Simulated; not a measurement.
**Band gap (eV)**

Cell A: CaF2 (fluorite, Fm-3m), 3 atoms in the cell, k-point mesh 10×10×10 on the run's own vectors. Conventional cell: a = b = c = 5.5118 Å, α = β = γ = 90.00°.

Cell B: MgO (rock salt, Fm-3m), 2 atoms in the cell, k-point mesh 14×14×14 on the run's own vectors. Conventional cell: a = 4.2536 Å, b = 4.2536 Å, c = 4.2536 Å, α = 90.00°, β = 90.00°, γ = 90.00°.

All numbers come from an electronic-structure code, plane waves with PAW, the program's default PAW set, cutoff 420 eV, 500 eV for r2SCAN. The structures are at rest with PBE; other levels are single points on them. HSE06 runs on coarser k-point meshes, which give the PBE gaps of the finer ones within 0.03 eV. Neutral cells; Fermi-Dirac smearing of at most 0.05 eV in the solids, energies taken to zero width. The lattices are those relaxed with PBE, so at other levels the solids can be strained, which adds to the spread. A dispersion term ran beside these levels; it doesn't touch the electrons. Gaps are highest filled to lowest empty Kohn-Sham level on the run's k-point mesh, states of defects and surfaces included; edges off the mesh make the true gap smaller, and under 0.08 eV counts as none.

| cell | PBE | r2SCAN | HSE06 |
|---|---|---|---|
| A | 7.14 (indirect) | 7.80 (indirect) | 9.20 |
| B | 4.46 (direct) | 5.34 (direct) | [?] |

**Question.** Complete the blanks.

**Answer.** 
- B, HSE06: 6.17
